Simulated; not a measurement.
Ca(OH)2 (P-3m1, No. 164), treated with PBE-D3(BJ) (plane waves, PAW).

Settings: plane-wave cutoff 500 eV, scalar-relativistic PAW data made under PBE.

Computed at the level's own relaxed cell.

Q: Estimate the volume per atom, lattice parameter a and c axis length that the calculation returns.

A: 
* **volume per atom**: 10.64 Å³/atom
* **lattice parameter a**: 3.586 Å
* **c axis length**: 4.776 Å

Note: the relaxation could not lower the start's symmetry, so the cell can be a saddle point above a distorted one.

Computing time: roughly 50 core-seconds.
